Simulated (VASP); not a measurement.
NaCl: stress against strain

NaCl (rock salt, Fm-3m, 21.858 Å³/atom and stress up to 0.11 GPa in the relaxed cell, cube axes along x, y and z) under a strain ε along a cube axis (axis z), the other axes held. PBEsol in VASP (plane waves, PAW), 480 eV, 10×10×10 Γ-centred mesh, Gaussian smearing 0.05 eV; ions are relaxed, or left where forces stay under 0.02 eV/Å, within the symmetry of each cell. Stress is positive for a compressed cell.

Here s stands for strain and y for stress zz.

| strain (%) | stress zz (GPa) |
|---|---|
| -1.50 | 1.05 |
| -1.00 | 0.72 |
| -0.50 | 0.40 |
| 0.00 | 0.11 |
| 0.50 | -0.17 |
| 1.00 | -0.43 |
| 1.50 | -0.67 |
| 3.00 | ? |

Q: Using a straight line, estimate the missing y at s = 3.00 from the other rows, showing the fit.

A: Means: s 0, y 0.144. About the means, the sum of products is -4.0150 and the sum of squares of s is 7.0000; the slope is their ratio. Least squares gives y = 0.144 - 0.5736·s. Residuals (row less fit): 0.046, 0.002, -0.031, -0.034, -0.027, 0.000, 0.046; standard error 0.038 (degrees of freedom: 5). The slope gives the elastic constant C11 = 57 ± 1 GPa (± standard error of the fit, which holds the terms cut off). At the withheld row, y = 0.144 - 0.5736 × 3.0 = -1.577 GPa. The calculation gives -1.29 GPa, 0.287 GPa above the prediction (12.3 % of the range of y in the table). The row lies outside the fitted rows, so this is an extrapolation. From the scatter of the fitted rows alone, a prediction at this place has a standard error of 0.059 GPa, so the miss is 4.9 times that.

A polynomial of degree 2 through the 12 other runs of the series gives -1.27 there, so most of the miss is curvature that the fit leaves out. Rows are the converged runs of the series near zero and its far end, less any whose ions stayed unrelaxed beside relaxed ones; series whose fitted rows scatter by over a few per cent of the range, as at a crossing or softening among them, aren't shown in this form. Most that stay on the fit to the last digits aren't either.
